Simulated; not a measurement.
# NiSi₂: finite-temperature simulation (300 K)

System: NiSi2 (fluorite type), cell Si64Ni32, with the crystal as the starting point [in the run: it stayed crystalline; mean temperature 302 K (target 300 K); density 4.65 g/cm³, volume +4 % from the start crystal's].

Method: PBE (plane waves, PAW).

```
Item                                                               Result
-----------------  ------------------------------------------------------
number of atoms                                                        96
time step                                   2.0 fs; target pressure 0 GPa
sampled time       8.0 ps (NVE); in preparation the cell's shape was held
plane-wave cutoff                                                  420 eV
k-points                                       one point, (1/4, 1/4, 1/4)
Fermi-Dirac width                                                0.086 eV
spin                                not polarised; no spin-orbit coupling
```

```json
{
 "mean_temperature": "302 K",
 "mean_pressure": "-0.11 ± 0.01 GPa",
 "volume_per_atom": "13.7 Å³",
 "density": "4.65 g/cm³",
 "first peak of g(Ni-Ni)": "3.87 Å, height 10.8",
 "first peak of g(Ni-Si)": "2.37 Å, height 12.7",
 "first minimum of g(Ni-Si)": "near 3.3 Å (within a stretch where g is nil)",
 "first peak of g(Si-Si)": "2.73 Å, height 5.6",
 "first minimum of g(Si-Si)": "near 3.3 Å (within a stretch where g is nil)",
 "coordination of Ni (bonds up to Ni-Si 3.34 Å)": "8.00 (8-fold 100 %)",
 "coordination of Si (bonds up to Ni-Si 3.34, Si-Si 3.34 Å)": "10.00 (10-fold 100 %)",
 "Ni-Si-Si angle": "mean 90°, spread 35°, most frequent near 56°",
 "Si-Si-Si angle": "mean 107°, spread 34°, most frequent near 88°",
 "Ni-Si-Ni angle": "mean 109°, spread 3°, most frequent near 110°",
 "Si-Ni-Si angle": "mean 102°, spread 35°, most frequent near 70°",
 "state": "no diffusion is seen within 8.0 ps, and the crystal keeps its order",
 "mean vibrational (phonon) frequency": "7.7 THz",
 "list of vibrational (phonon) peaks (above a quarter of the tallest; of peaks within two resolution widths the taller alone)": "3.0, 5.9, 7.5, 9.7 THz (resolution 0.5 THz)"
}
```

Preparation at the same level, by Langevin dynamics: warm 0.08 ps from 600 K down to 300 K; settle 1.95 ps at 300 K, volume free; hold 0.34 ps at 300 K. The single k-point off the zone centre breaks the cell's symmetry and adds a spurious shear stress. A crystal that survives a few picoseconds in a small periodic cell needn't be the stable phase at this temperature. Local magnetic moments are left out. On the run's last frame a denser k-mesh moved the forces by 0.052 eV/Å rms, the static pressure by -0.06 GPa and the free energy by -6 meV/atom, which is about how far such values are converged. Warnings of the run: stress scf threshold loose, symmetry auto disabled.

Averages come from a short run of a small periodic cell.
